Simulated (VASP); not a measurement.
**BaZrO3: stress against strain**

BaZrO3 (cubic perovskite, Pm-3m, 15.208 Å³/atom and stress up to 0.21 GPa in the relaxed cell, cube axes along x, y and z) under an equal strain ε along x and y, with z held. PBE in VASP (plane waves, PAW), 600 eV, 8×8×8 Γ-centred mesh, Gaussian smearing 0.05 eV; ions are relaxed, or left where forces stay under 0.02 eV/Å, within the symmetry of each cell. Stress is positive for a compressed cell.

Here s stands for strain and y for stress xx.

| strain (%) | stress xx (GPa) |
|---|---|
| -1.50 | 5.85 |
| -1.00 | 3.70 |
| -0.50 | 1.69 |
| 0.00 | -0.21 |
| 0.50 | -2.00 |
| 1.50 | -5.25 |
| 3.00 | ? |

The 6 complete rows are fitted with a straight line, y against s. Means: s -0.16667, y 0.630. About the means, the sum of products is -21.565 and the sum of squares of s is 5.8333; the slope is their ratio. Least squares gives y = 0.014 - 3.6969·s. Residuals (row less fit): 0.291, -0.011, -0.172, -0.224, -0.166, 0.281; standard error 0.260 (degrees of freedom: 4). The slope gives the elastic constants C11 + C12 = 370 ± 11 GPa (± standard error of the fit, which holds the terms cut off).

Predict the withheld y at s = 3.00 from the fit, and compare with the calculation.

y = 0.014 - 3.6969 × 3.0 = -11.077 GPa. The calculation gives -9.41 GPa, 1.667 GPa above the prediction (10.9 % of the range of y in the table). The row lies outside the fitted rows, so this is an extrapolation. From the scatter of the fitted rows alone, a prediction at this place has a standard error of 0.442 GPa, so the miss is 3.8 times that.

A polynomial of degree 2 through the 11 other runs of the series gives -9.28 there, so most of the miss is curvature that the fit leaves out. The primitive cell can neither tilt nor turn polar against its symmetry, as such crystals can under strain. Rows are the converged runs of the series near zero and its far end, less any whose ions stayed unrelaxed beside relaxed ones; series whose fitted rows scatter by over a few per cent of the range, as at a crossing or softening among them, aren't shown in this form. Most that stay on the fit to the last digits aren't either.
